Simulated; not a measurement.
ZnSe under load (space group R3m), PBE with spin-orbit coupling, rigid bands. Condition of this run: biaxial stress in (111) of -0.8 GPa (compression positive) (the target of the relaxation). Band gap 1.18 eV, N_c = 8.47e17 cm⁻³ and N_v = 1.44e19 cm⁻³ at 300 K, conductivity masses of 0.107 mₑ (electrons) and 0.623 mₑ (holes). Take k_BT = 0.02585 eV.

Q: Find the intrinsic carrier density and the intrinsic Fermi level.

A: n_i = √(N_c N_v) exp(−E_g/2k_BT) = 3.49e18 × exp(−22.82) = 4.3e8 cm⁻³. The level lies (k_BT/2) ln(N_v/N_c) = 37 meV from mid-gap (positive towards the conduction band). Each 0.1 eV added to the gap lowers n_i by a factor of 6.9.

Q: What thermal injection velocity √(2k_BT/πm) limits a ballistic channel?

A: 1.64e7 cm/s for electrons and 6.82e6 cm/s for holes, a ratio of √(m_h/m_e) = 2.41, for dilute carriers.

Q: A film of it is 8 nm thick. Estimate the confinement energies in an infinite well.

A: ħ²π²/(2m t²) = 0.376 eV·nm²/(m/mₑ × t²) gives 54.9 meV for electrons and 9.43 meV for holes, so the gap would widen to about 1.24 eV. Finite barriers and nonparabolic bands lower this, and with several valleys or bands the heaviest mass along the normal sets the lowest level, not this average.

Rigid bands with the computed gap; masses take one relaxation time for all states. Geometry: cell and atoms relaxed with PBEsol.
